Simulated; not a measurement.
Polymorphs of CsCl, PBEsol, rigid bands; geometry: cell and atoms relaxed with PBEsol.
- Pm-3m, primitive cell of 2: a = 4.0686 Å, b = 4.0686 Å, c = 4.0686 Å, α = 90.00°, β = 90.00°, γ = 90.00°
- Fm-3m, primitive cell of 2: a = b = c = 4.8777 Å, α = β = γ = 60.00°

```csv
Space group,volume per atom (Å³),band gap,electron conductivity mass,hole conductivity mass,"Seebeck coefficient, n-type 1e19 cm⁻³"
Pm-3m,33.7,5.23 eV,0.57 mₑ,3.1 mₑ,-321 μV/K
Fm-3m,41.0,4.89 eV,0.41 mₑ,2.4 mₑ,(withheld)
```

### Question
Some entries are withheld; supply them.

### Answer

- Fm-3m, Seebeck coefficient, n-type 1e19 cm⁻³: -189 μV/K

Masses are for dilute carriers at 300 K, harmonic means over directions unless an axis is named. Seebeck coefficients are for the stated density at 300 K, with one relaxation time for all states and whether or not that doping can be reached. Spin-orbit coupling is left out.

CsCl (Fm-3m) is not the form stable at room temperature and pressure; it is a metastable, high-pressure, high- or low-temperature or hypothetical form.
